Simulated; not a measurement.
```yaml
crystal:
  lattice:
    - [8.48505, 0.00000, 0.00000]
    - [-4.24252, 7.34827, 0.00000]
    - [0.00000, 0.00000, 28.06300]
  atoms:
    - { symbol: Ga, position: [0.19202, 0.25233, 0.32476] }
    - { symbol: Ga, position: [0.33333, 0.66667, 0.31084] }
    - { symbol: Ga, position: [0.48909, 0.09867, 0.32830] }
    - { symbol: Ga, position: [0.60957, 0.51091, 0.32830] }
    - { symbol: Ga, position: [0.74767, 0.93969, 0.32476] }
    - { symbol: Ga, position: [0.90133, 0.39043, 0.32830] }
    - { symbol: Ga, position: [0.06031, 0.80798, 0.32476] }
    - { symbol: N, position: [0.24060, 0.05741, 0.33592] }
    - { symbol: N, position: [0.38253, 0.47666, 0.30647] }
    - { symbol: N, position: [0.52334, 0.90588, 0.30647] }
    - { symbol: N, position: [0.66667, 0.33333, 0.30991] }
    - { symbol: N, position: [0.81681, 0.75940, 0.33592] }
    - { symbol: N, position: [0.94259, 0.18319, 0.33592] }
    - { symbol: N, position: [0.09412, 0.61747, 0.30647] }
    - { symbol: Al, position: [0.22919, 0.08629, 0.40846] }
    - { symbol: Al, position: [0.23387, 0.44929, 0.42444] }
    - { symbol: Al, position: [0.21543, 0.76613, 0.42444] }
    - { symbol: Al, position: [0.56538, 0.11216, 0.42530] }
    - { symbol: Al, position: [0.54678, 0.43462, 0.42530] }
    - { symbol: Al, position: [0.55071, 0.78457, 0.42444] }
    - { symbol: Al, position: [0.91371, 0.14290, 0.40846] }
    - { symbol: Al, position: [0.88784, 0.45322, 0.42530] }
    - { symbol: Al, position: [0.85710, 0.77081, 0.40846] }
    - { symbol: Al, position: [0.33069, 0.32820, 0.50468] }
    - { symbol: Al, position: [0.33333, 0.66667, 0.50583] }
    - { symbol: Al, position: [0.32741, 0.00037, 0.50249] }
    - { symbol: Al, position: [0.66667, 0.33333, 0.50511] }
    - { symbol: Al, position: [0.67296, 0.67259, 0.50249] }
    - { symbol: Al, position: [0.67180, 0.00249, 0.50468] }
    - { symbol: Al, position: [0.99963, 0.32704, 0.50249] }
    - { symbol: Al, position: [0.99751, 0.66931, 0.50468] }
    - { symbol: Al, position: [0.00000, 0.00000, 0.49690] }
    - { symbol: Al, position: [0.44444, 0.22222, 0.58532] }
    - { symbol: Al, position: [0.44444, 0.55556, 0.58455] }
    - { symbol: Al, position: [0.44444, 0.88889, 0.58455] }
    - { symbol: Al, position: [0.77778, 0.22222, 0.58532] }
    - { symbol: Al, position: [0.77778, 0.55556, 0.58532] }
    - { symbol: Al, position: [0.77778, 0.88889, 0.58523] }
    - { symbol: Al, position: [0.11111, 0.22222, 0.58523] }
    - { symbol: Al, position: [0.11111, 0.55556, 0.58455] }
    - { symbol: Al, position: [0.11111, 0.88889, 0.58523] }
    - { symbol: Al, position: [0.22222, 0.11111, 0.66817] }
    - { symbol: Al, position: [0.22222, 0.44444, 0.66740] }
    - { symbol: Al, position: [0.22222, 0.77778, 0.66740] }
    - { symbol: Al, position: [0.55556, 0.11111, 0.66769] }
    - { symbol: Al, position: [0.55556, 0.44444, 0.66769] }
    - { symbol: Al, position: [0.55556, 0.77778, 0.66740] }
    - { symbol: Al, position: [0.88889, 0.11111, 0.66817] }
    - { symbol: Al, position: [0.88889, 0.44444, 0.66769] }
    - { symbol: Al, position: [0.88889, 0.77778, 0.66817] }
```

Method: PBE+D3(BJ) (plane waves to 420 eV, PAW). No spin–orbit coupling. Its k-point mesh 5×5×1, Fermi–Dirac width 0.05 eV. A dipole correction is on.

Problem. Name the layers and their stacking, and give its binding and band alignment.

Solution. Al-slab (3×3) on GaN-ML (√7×√7), twisted by 19.1° (the planes next to the gap being Ga/N below and Al above; GaN-ML a predicted or substrate-bound sheet, here free; layers strained to one cell); the local minimum reached from a spacing of 2.1 Å, and another start can end elsewhere.
```
Property                                                                                                                                                                   Value
----------------------------------------------------------------------------------  --------------------------------------------------------------------------------------------
step of the vacuum level across the stack (top less bottom)                                                                                                             -0.08 eV
in-plane strain of Al-slab against the same thin slab relaxed alone                                                                                                       +2.6 %
interaction energy of the frozen layers                                                                                                                             -83.1 meV/Å²
interaction energy without the D3 term at this geometry                                                                                                             -50.4 meV/Å²
work functions of the lower and upper faces                                                                                                                     4.06 and 3.98 eV
estimate of the barrier from a rigid shift of the sheet's edges                     withheld, since binding this strong or this close can mix the sheet's bands with the metal's
work function of the free Al-slab face                                                                                                                                   4.08 eV
electron barrier by the Schottky–Mott rule, from the layers frozen as in the stack                                                                                       0.67 eV
```
